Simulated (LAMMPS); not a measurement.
An MD run on a melt made from Si (diamond structure), 1000 atoms, at 2190 K and 0 GPa, brought to that temperature within a few picoseconds.

Computed with classical MD, pair style meam/spline, file Si_1.meam.spline, run in LAMMPS.

Give the state found, the mean frequency of the vibrational (phonon) density of states, the enthalpy per atom, the self-diffusion coefficient of Si (not corrected for cell size), the volume per atom as this potential yields it.

state found: liquid; mean frequency of the vibrational (phonon) density of states: 6.9 THz; enthalpy per atom: -3.7399 ± 0.0005 eV/atom; self-diffusion coefficient of Si (not corrected for cell size): (1.91 ± 0.09) × 10^-4 cm²/s; volume per atom: 15.728 ± 0.005 Å³/atom.

Caution: a run this short can hold a crystal over, or a liquid under, the potential's own melting point, which these runs don't give.
